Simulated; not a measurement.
# What biaxial strain +4.81 %, plane normal [001], relaxed out of plane does to SnS2

Consider SnS$_{2}$ in the CdI2 type structure (space group P-3m1, No. 164; a = 3.669 Å, c = 5.806 Å; layered, stacked along the Cartesian z axis). Axes: x lies along a and z along c of the hexagonal cell.

Now apply this change: tensile biaxial strain of 4.81 % in the plane normal to [001], as in epitaxy on a mismatched substrate; the out-of-plane cell vector and the atoms relax.

The values are results of DFT with PBE-D3(BJ), PAW potentials and a 420 eV plane-wave cutoff, no spin-orbit coupling, not measurements. Settings: 10×10×6 k-points, 0.05 eV Fermi–Dirac smearing.

| quantity | base | changed | shift |
|---|---|---|---|
| volume per atom | 22.57 Å³ | 23.47 Å³ | +0.90 Å³ |
| space group | P-3m1 (No. 164) | P-3m1 (No. 164) | – |
| shortest interatomic distance | 258.3 pm | 263.3 pm | +4.93 pm |
| pressure (mean of the normal stresses, compression positive) | 0.00 GPa | -3.78 GPa | -3.78 GPa |
| band gap | 1.27 eV | 0.46 eV | -0.81 eV |
| gap character | indirect, K–Γ (87 % along) → k = (0, 0.400, 1/3) in the run's primitive reciprocal basis | direct at Γ | – |
| electron mass | – | 0.085 mₑ out of plane, 0.13 mₑ in plane (at Γ) | – |
| valence-band top at Γ (three highest levels, from the VBM) | – | 0.00, -1.31, -1.31 eV | – |
| out-of-plane strain | – | -5.33 % | – |
| ratio −ε⊥/ε∥ | – | 1.11 | – |

Masses are band curvatures over ±0.01 Å⁻¹ around the edge. No phonon test of stability was made.
